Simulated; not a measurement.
**Worked energetics: Si(100)-2x1:H with two OH**

System: Si(100)-2x1:H with two OH, 5 layers in a 7.7 x 15.3 Å surface cell, sampled on 2x1x1. Computed with PBE-D3(BJ) (plane waves to 420 eV, PAW). The slab states were run without spin polarisation. No Hubbard U. Energies are electronic; tops by NEB or saddle search, between relaxed ends that need not be the lowest states, in one cell size; a denser k-mesh hardly changes the barrier or the reaction energy. The saddle order is not shown.

Elementary step: the surface fragment of DMZ exchanges a second ligand with a neighbouring O-H group, starting from the surface left by an earlier step (DMZ exchanges a ligand with a surface O-H group and alkane forms), after CH4 has left.

Total energies of the cell in eV (only differences have meaning; at the end, the methane formed in this step is still in the cell):

```tsv
state	energy (eV)
start	-30557.300
top of the barrier	-30556.136
end	-30557.523
```

Work out the barrier, the reaction energy, the back barrier, the rate at 523 K and the temperature at which it reaches one per second, for an assumed prefactor of 1e13 per second.

Barrier = -30556.136 - (-30557.300) = 1.16 eV. Reaction energy = -30557.523 - (-30557.300) = -0.22 eV. Back barrier = -30556.136 - (-30557.523) = 1.39 eV.
With an assumed prefactor of 1e13 per second, the rate at 523 K (kT = 0.0451 eV) is 1e13 x exp(-1.16 / 0.0451) = about 10^1.8 per second, and it reaches one per second at T = 1.16 / (8.617e-5 x ln 1e13) = about 450 K. A hydrogen atom moves in this step, so zero-point energy and tunnelling, left out here, usually make it faster, above all at low temperature.

Here DMZ is dimethylzinc.
